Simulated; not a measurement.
Electronic density of states of amorphous IGZO (In₈Ga₈Zn₈O₃₂), density 5.48 g/cm³, on a 2×2×2 Γ-centred mesh with a Gaussian width of 0.1 eV; energies count from the Fermi level, whose place inside the gap is arbitrary. Cell and mesh are small, so fine structure isn't converged. Method: PBE, scalar-relativistic without spin-orbit coupling (plane waves to 420 eV, PAW). Sampling: a 2×2×2 Γ-centred mesh; Fermi-Dirac width 0.02 eV; no spin polarisation. At PBE the levels at the filled edge of the gap are localised (band-tail or defect states).

Preparation: random packing, a CHGNet melt and quench, and a DFT relaxation. O atoms were pushed apart under 1.9 Å during the dynamics, to hinder bonds among them. The hot cell started wider than the set density and was brought back towards it in steps. It is the lowest in DFT energy of 2 quenches. It is a model cell: composition and starting density were chosen by hand, and all elements were melted together. No dispersion term was used. Its density started from a set value of 5.47 and ended at 5.48 g/cm³. The simulated quench (nominally 340 K/ps over its main leg) is rapid and tends to freeze in more defects than a deposited or slowly cooled glass has. A cell of this size samples the disorder only roughly. The volume was free in the relaxation, at fixed shape. Stress components on the final sampling reach 2.1 GPa.

(E - EF (eV), states/(eV atom)): (-12.00, 0.14); (-11.90, 0.02); (-11.80, 0.00); (-11.70, 0.00); (-11.60, 0.00); (-11.50, 0.00); (-11.40, 0.00); (-11.30, 0.00); (-11.20, 0.00); (-11.10, 0.00); (-11.00, 0.00); (-10.90, 0.00); (-10.80, 0.00); (-10.70, 0.00); (-10.60, 0.00); (-10.50, 0.00); (-10.40, 0.00); (-10.30, 0.00); (-10.20, 0.00); (-10.10, 0.00); (-10.00, 0.00); (-9.90, 0.00); (-9.80, 0.00); (-9.70, 0.00); (-9.60, 0.00); (-9.50, 0.00); (-9.40, 0.00); (-9.30, 0.00); (-9.20, 0.00); (-9.10, 0.00); (-9.00, 0.00); (-8.90, 0.00); (-8.80, 0.00); (-8.70, 0.00); (-8.60, 0.00); (-8.50, 0.00); (-8.40, 0.00); (-8.30, 0.00); (-8.20, 0.00); (-8.10, 0.00); (-8.00, 0.00); (-7.90, 0.00); (-7.80, 0.00); (-7.70, 0.00); (-7.60, 0.02); (-7.50, 0.11); (-7.40, 0.17); (-7.30, 0.06); (-7.20, 0.05); (-7.10, 0.17); (-7.00, 0.29); (-6.90, 0.31); (-6.80, 0.24); (-6.70, 0.27); (-6.60, 0.29); (-6.50, 0.28); (-6.40, 0.26); (-6.30, 0.37); (-6.20, 0.58); (-6.10, 0.62); (-6.00, 0.67); (-5.90, 0.77); (-5.80, 0.93); (-5.70, 1.10); (-5.60, 1.07); (-5.50, 1.02); (-5.40, 1.11); (-5.30, 1.22); (-5.20, 1.19); (-5.10, 1.21); (-5.00, 1.14); (-4.90, 1.09); (-4.80, 1.07); (-4.70, 0.92); (-4.60, 0.78); (-4.50, 0.66); (-4.40, 0.65); (-4.30, 0.69); (-4.20, 0.70); (-4.10, 0.61); (-4.00, 0.52); (-3.90, 0.60); (-3.80, 0.66); (-3.70, 0.69); (-3.60, 0.67); (-3.50, 0.58); (-3.40, 0.57); (-3.30, 0.58); (-3.20, 0.62); (-3.10, 0.64); (-3.00, 0.61); (-2.90, 0.63); (-2.80, 0.70); (-2.70, 0.78); (-2.60, 0.76); (-2.50, 0.77); (-2.40, 0.74); (-2.30, 0.69); (-2.20, 0.69); (-2.10, 0.78); (-2.00, 0.86); (-1.90, 0.85); (-1.80, 0.88); (-1.70, 0.96); (-1.60, 0.92); (-1.50, 0.85); (-1.40, 0.84); (-1.30, 0.87); (-1.20, 0.91); (-1.10, 0.89); (-1.00, 0.87); (-0.90, 0.83); (-0.80, 0.77); (-0.70, 0.59); (-0.60, 0.29); (-0.50, 0.11); (-0.40, 0.17); (-0.30, 0.11); (-0.20, 0.02); (-0.10, 0.00); (0.00, 0.00); (0.10, 0.00); (0.20, 0.01); (0.30, 0.02); (0.40, 0.01); (0.50, 0.00); (0.60, 0.00); (0.70, 0.00); (0.80, 0.00); (0.90, 0.00); (1.00, 0.00); (1.10, 0.00); (1.20, 0.00); (1.30, 0.01); (1.40, 0.04); (1.50, 0.08); (1.60, 0.08); (1.70, 0.06); (1.80, 0.06); (1.90, 0.08); (2.00, 0.03); (2.10, 0.01); (2.20, 0.04); (2.30, 0.10); (2.40, 0.09); (2.50, 0.09); (2.60, 0.10); (2.70, 0.11); (2.80, 0.07); (2.90, 0.07); (3.00, 0.08); (3.10, 0.08); (3.20, 0.11); (3.30, 0.12); (3.40, 0.12); (3.50, 0.10); (3.60, 0.12); (3.70, 0.19); (3.80, 0.22); (3.90, 0.21); (4.00, 0.17); (4.10, 0.23); (4.20, 0.30); (4.30, 0.29); (4.40, 0.30); (4.50, 0.28); (4.60, 0.22); (4.70, 0.21); (4.80, 0.27); (4.90, 0.28); (5.00, 0.24); (5.10, 0.30); (5.20, 0.32); (5.30, 0.36); (5.40, 0.35); (5.50, 0.35); (5.60, 0.33); (5.70, 0.35); (5.80, 0.33); (5.90, 0.29); (6.00, 0.31); (6.10, 0.31); (6.20, 0.31); (6.30, 0.33); (6.40, 0.34); (6.50, 0.36); (6.60, 0.35); (6.70, 0.33); (6.80, 0.32); (6.90, 0.29); (7.00, 0.25); (7.10, 0.34); (7.20, 0.36); (7.30, 0.30); (7.40, 0.29); (7.50, 0.29)

The level gap on this mesh is 0.63 eV; the broadening fills part of it in the curve. The small peak at 0.30 eV is the bottom of the conduction band at Γ, not an isolated defect level. The empty stretch above it, from 0.50 to 1.20 eV, is an artefact of the coarse mesh and no second gap: the lowest conduction band rises steeply from Γ, and the mesh has no points in between.
